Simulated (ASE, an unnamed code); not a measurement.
Na2S (antifluorite type), cell Na64S32, begun in the crystal structure [in the CHGNet run: it stayed crystalline; mean temperature 305 K (target 300 K); density 1.77 g/cm³, volume +5 % from the start crystal's], 300 K. 6 frames were taken from MD with the machine-learned potential CHGNet 0.3.0 in ASE and computed both with PBE (unnamed code) and with the machine-learned potential CHGNet 0.3.0.

| Item | Result |
|---|---|
| plane-wave cutoff | 420 eV |
| k-points | Γ only |
| Fermi-Dirac width | 0.026 eV |
| spin | not polarised; no spin-orbit coupling |

The cell was prepared with CHGNet: settle: 800 steps of 2.0 fs, 300 K, Langevin with a Berendsen-type barostat every 10 steps; hold: 300 steps, 300 K, NVT (Langevin) at the mean cell. A crystal that survives a few picoseconds in a small periodic cell needn't be the stable phase at this temperature. On the run's last frame a denser k-mesh moved the forces by 0.001 eV/Å rms, the static pressure by 0.00 GPa and the free energy by -2 meV/atom, which is about how far such values are converged.

Task: Estimate the errors of the potential against DFT for these frames.

Result: 
The rms force component in DFT is 0.32 eV/Å, the rms force difference, CHGNet less DFT comes out as 0.105 eV/Å and the relative force difference comes out as 33 %. The slope of CHGNet against DFT forces comes out as 0.71, the rms difference of relative energies is 0.9 meV/atom and the spread of DFT energies over the frames is 2.8 meV/atom. The static pressure, CHGNet less DFT is +0.04 GPa and the force difference by element comes out as Na 0.108, S 0.098 eV/Å.
Forces are off by 33 % of their rms size. The potential was trained on another code's PBE and PBE+U relaxation paths of database crystals (MPtrj), so a part of the difference may come from settings. The k-mesh explains almost none of it: a denser one moves the DFT forces of one frame by only 0.001 eV/Å rms and its pressure by 0.00 GPa. The slope below 1 shows that the potential makes the forces too weak on these frames.
